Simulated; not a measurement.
Start of a relaxation of Cd(In,Ga)2O4 alloy cell CdGaInO4 (spinel start), prepared with a machine-learned potential:

```xyz
28
Lattice="0.0000 -4.5691 -4.5691 0.0000 -4.4597 4.4597 -9.0480 0.0000 0.0000" Properties=species:S:1:pos:R:3 pbc="T T T"
Cd    -6.7468    -2.2298     2.2299
Cd    -2.2228    -2.2845    -2.2845
Cd    -0.0392    -4.5144    -0.0547
Cd    -4.5632     0.0000     0.0000
In    -3.3930    -5.6567    -1.1970
In    -7.9170    -1.1423    -1.1423
Ga    -1.1310    -1.1149     1.1149
Ga    -5.6550    -5.6293     1.0602
Ga    -1.1310    -3.3448     3.3448
Ga    -5.6550    -3.3995    -1.1696
In    -3.3930    -3.3721     1.0876
In    -7.9170    -3.4268    -3.4268
O     -1.2015    -5.8486    -1.3889
O     -5.7255    -1.3342    -1.3342
O     -5.5845    -3.5641     0.8956
O     -1.0605    -3.6188    -3.6188
O     -7.6731    -3.3188    -1.2503
O     -3.1491    -3.2641     3.2641
O     -8.1610    -1.0342     1.0342
O     -3.6370    -5.5486     0.9795
O     -1.2015    -3.1802     1.2795
O     -5.7255    -3.2348    -3.2348
O     -5.5845    -5.4647    -1.0050
O     -1.0605    -0.9503    -0.9503
O     -7.6731    -5.7100     1.1410
O     -3.1491    -1.1956     1.1956
O     -8.1610    -3.4255     3.4255
O     -3.6370    -3.4802    -1.0889
```

Calculation: PBE (plane waves to 420 eV, PAW). Spin–orbit coupling is left out. Its k-point mesh 4×4×3, Fermi–Dirac width 0.01 eV.

Held fixed: nothing of the cell; free forces relaxed under 0.03 eV/Å.

What does it relax into, and how much energy is released?

The energy falls by 0.031 eV, and the end has space group Imma, which the start had and the run cannot lower.

```xyz
28
Lattice="0.0000 -4.5865 -4.5865 0.0000 -4.4320 4.4320 -9.0347 0.0000 0.0000" Properties=species:S:1:pos:R:3 pbc="T T T"
Cd    -6.7569    -2.2160     2.2160
Cd    -2.2395    -2.2933    -2.2933
Cd    -0.0192    -4.5093    -0.0773
Cd    -4.5365     0.0000     0.0000
In    -3.3880    -5.6559    -1.2239
In    -7.9054    -1.1466    -1.1466
Ga    -1.1293    -1.1080     1.1080
Ga    -5.6467    -5.6172     1.0307
Ga    -1.1293    -3.3240     3.3240
Ga    -5.6467    -3.4013    -1.1853
In    -3.3880    -3.3626     1.0694
In    -7.9054    -3.4399    -3.4399
O     -1.1935    -5.8428    -1.4108
O     -5.7108    -1.3336    -1.3336
O     -5.5826    -3.5496     0.8824
O     -1.0652    -3.6268    -3.6268
O     -7.6665    -3.3149    -1.2717
O     -3.1492    -3.2376     3.2376
O     -8.1442    -1.0216     1.0216
O     -3.6268    -5.5309     0.9443
O     -1.1935    -3.1757     1.2563
O     -5.7108    -3.2529    -3.2529
O     -5.5826    -5.4689    -1.0370
O     -1.0652    -0.9597    -0.9597
O     -7.6665    -5.7036     1.1171
O     -3.1492    -1.1944     1.1944
O     -8.1442    -3.4104     3.4104
O     -3.6268    -3.4876    -1.0989
```
